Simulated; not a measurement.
Consider the energy change on adding N to slab B from N2 (gas). Reaction: cell B + 1/2 N2 (gas) → cell A. A negative value means that the right-hand side lies lower.

Cell A: a slab of Mo (bcc, Im-3m) cut along (110), 17 atoms, oblique cell of 6.32 × 5.48 Å (28.3 Å²), symmetry Cm, 7.7 Å thick under 16 Å of vacuum, in-plane vectors held at the crystal's; planes from bottom to top: Mo4 × 4 | N, its two faces unlike (dipole correction applied); added, foreign or displaced atoms, above the top plane: N bound to 3 Mo at 1.95–2.17 Å; against B it holds N more, on a cell with four atoms a plane; spin state with PBE: run without spin, k-point mesh 9×10×1.
```xyz
17
Lattice="6.3222 0.0000 0.0000 3.1611 4.4705 0.0000 0.0000 0.0000 23.8297" Properties=species:S:1:pos:R:3 pbc="T T T"
Mo     6.3223     2.2596     8.0781
Mo     3.1612     2.2543     8.0574
Mo     4.7434     0.0218     8.0895
Mo     1.5786     0.0219     8.0901
Mo    -0.0001     0.0101    10.2088
Mo     3.1612     0.0375    10.2048
Mo     1.5731     2.2601    10.2232
Mo     4.7491     2.2601    10.2231
Mo     6.3224     2.2414    12.4126
Mo     3.1612     2.2573    12.4610
Mo     4.7443     0.0226    12.4995
Mo     1.5780     0.0224    12.4996
Mo    -0.0001     0.0781    14.6676
Mo     3.1611    -0.0962    14.5906
Mo     1.5806     2.2651    14.7034
Mo     4.7415     2.2655    14.7031
N      3.1611     2.6808    15.7632
```

Cell B: a slab of Mo (bcc, Im-3m) cut along (110), 16 atoms, oblique cell of 6.32 × 5.48 Å (28.3 Å²), symmetry Cmme, 6.5 Å thick under 16 Å of vacuum, in-plane vectors held at the crystal's; planes from bottom to top: Mo4 × 4; all atoms within 0.5 Å of the crystal's sites, so no reconstruction; spin state with PBE: run without spin, k-point mesh 9×10×1.
```xyz
16
Lattice="6.3222 0.0000 0.0000 3.1611 4.4705 0.0000 0.0000 0.0000 22.7057" Properties=species:S:1:pos:R:3 pbc="T T T"
Mo     6.3222     2.2352     8.0850
Mo     3.1611     2.2352     8.0850
Mo     4.7417     0.0000     8.0850
Mo     1.5806     0.0000     8.0850
Mo     0.0000     0.0000    10.2259
Mo     3.1611     0.0000    10.2259
Mo     1.5806     2.2352    10.2259
Mo     4.7417     2.2352    10.2259
Mo     6.3222     2.2352    12.4798
Mo     3.1611     2.2352    12.4798
Mo     4.7417     0.0000    12.4798
Mo     1.5806     0.0000    12.4798
Mo     0.0000     0.0000    14.6207
Mo     3.1611     0.0000    14.6207
Mo     1.5806     2.2352    14.6207
Mo     4.7417     2.2352    14.6207
```

Reference: an isolated N2 molecule (singlet) in a box of 11 × 11 × 13 Å.

Computed with an electronic-structure code (plane waves, PAW), its PAW set soft_1, cutoff 420 eV, 500 eV for r2SCAN. The structures are at rest with PBE, within the held lattices; other levels are single points on them. Neutral cells; Fermi-Dirac smearing of at most 0.10 eV in the solids, energies taken to zero width. The lattices are those relaxed with PBE, so at other levels the solids can be strained, which adds to the spread. A dispersion term (D3(BJ), or D4 for r2SCAN) was computed beside these levels and is taken off wherever the name lacks it. Nuclei at rest; no vibrational terms. Cells are local rest points, mostly with their start's symmetry. No Hubbard U is applied. No correction for cell size. Cell A has symmetry Cm and got no random move, so less symmetric positions, which may lie lower, weren't tried.

Q: Estimate the value that r2SCAN returns for this input.

A: -2.08 eV, for cell B + 1/2 N2 (gas) → cell A.

Q: What do the other levels give, and how wide is the spread?

A: 
```tsv
Functional	value (eV)	less r2SCAN
PBE	-1.82	0.26
```

The levels span 0.26 eV, from r2SCAN (-2.08) to PBE (-1.82).

The program is a first-principles code.
